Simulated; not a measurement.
**I4/mmm Be12Mo under a change: biaxial strain +0.26 %, plane normal [001], relaxed out of plane**

Base system: Be12Mo (space group I4/mmm, No. 139; a = 7.1821 Å, c = 4.1825 Å; ThMn12 structure type). Axes: x, y, z lie along a, b, c of the conventional cell.

Perturbation: tensile biaxial strain of 0.26 % in the plane normal to [001], as in epitaxy on a mismatched substrate; the out-of-plane cell vector and the atoms relax.

Calculations: PBEsol (plane waves to 420 eV, PAW, no spin-orbit coupling). Γ-centred 10×10×10 mesh, Fermi–Dirac width 0.05 eV.

- Volume per atom = 8.34 Å³ (base 8.30 Å³)
- Space group = I4/mmm (No. 139) (base I4/mmm (No. 139))
- Shortest interatomic distance = 209.1 pm (base 209.1 pm)
- Energy relative to the base (free energy F) = +0.1 meV/atom
- Pressure (mean of the normal stresses, compression positive) = -0.7 GPa (base 0.0 GPa)
- Band gap = zero (base zero)
- Out-of-plane strain = -0.03 % (rough)

Final structure (turned so that z lies along the plane normal):

```
CELL_PARAMETERS angstrom
      0.00000     0.00000    -4.18141
     -3.60038    -3.60038    -2.09071
     -3.60038     3.60038    -2.09071
ATOMIC_POSITIONS crystal
  Be 0.28935 0.21065 0.21065
  Be 0.71065 0.78935 0.78935
  Be 0.50000 0.21065 0.78935
  Be 0.50000 0.78935 0.21065
  Be 0.00000 0.64974 0.35026
  Be 0.00000 0.35026 0.64974
  Be 0.64974 0.35026 0.35026
  Be 0.35026 0.64974 0.64974
  Be 0.50000 0.50000 0.00000
  Be 0.00000 0.00000 0.50000
  Be 0.00000 0.50000 0.00000
  Be 0.50000 0.00000 0.50000
  Mo 0.00000 0.00000 0.00000
```

A biaxial case was relaxed in a doubled cell and then solved in the primitive one. Without a gap, meshes like the base's 10×10×10 leave anisotropic stresses uncertain by several tenths of a GPa, and small strain energies with them. Stability against distortions was not tested. All final runs are without spin polarisation.

The program is a quantum-chemistry and plane-wave code.
